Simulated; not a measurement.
A free linear chain of Mo atoms, two a period and paired into dimers (short and long spacings alternate), stretched and compressed along its axis from its relaxed period of 4.953 Å, atoms relaxed at each length.

Computed with PBE (plane waves to 420 eV, PAW). Mesh 1×1×70. Collinear spin, started with parallel moments, which vanish. One-dimensional cell, images about 11 Å apart. A hypothetical model. Only distortions within the start's symmetry and period were free. Values not marked SOC lack spin–orbit coupling. Buckling under compression is shut out by symmetry and the short period. Energies are free energies at a Fermi–Dirac width of 0.02 eV, from the unstrained cell.

```
strain (%)  energy (meV a period)  axial force (nN)  PBE gap (eV)
----------  ---------------------  ----------------  ------------
-3.0                          +39             -0.89          0.92
-1.5                           +9             -0.41          0.95
0.0                             0              0.00          0.98
+1.5                           +8             +0.32          0.99
+3.0                          +29             +0.58          1.00
```

The slope of the force at zero strain is 24 nN.
